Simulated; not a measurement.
**A computed series for Li2O2: carrier doping**

The parent structure is Li₂O₂ (space group P6_3/mmc, No. 194; a = 3.123 Å, c = 7.565 Å; with O–O pairs, as in a peroxide).

Carriers are added at fixed cell with a uniform background; the Fermi–Dirac width is that of 300 K.

Level of theory: plane-wave PAW DFT at the PBEsol level (unnamed code 420 eV), no SOC.

Candidates:
(a) electrons 5.0×10^21 cm⁻³
(b) holes 3.0×10^21 cm⁻³
(c) holes 7.0×10^21 cm⁻³

Base values:

The gap between the host's bands comes out as 2.20 eV.

**Question.** Order them by gap between the host's bands, highest first.

**Answer.** (c) holes 7.0×10^21 cm⁻³ (2.69 eV), (b) holes 3.0×10^21 cm⁻³ (2.41 eV), (a) electrons 5.0×10^21 cm⁻³ (1.43 eV)

Carriers are added with a uniform compensating background; total energy and stress of such cells depend on the potential's zero and are not compared; many-body gap narrowing is missing at this level. No phonon test of stability was made.
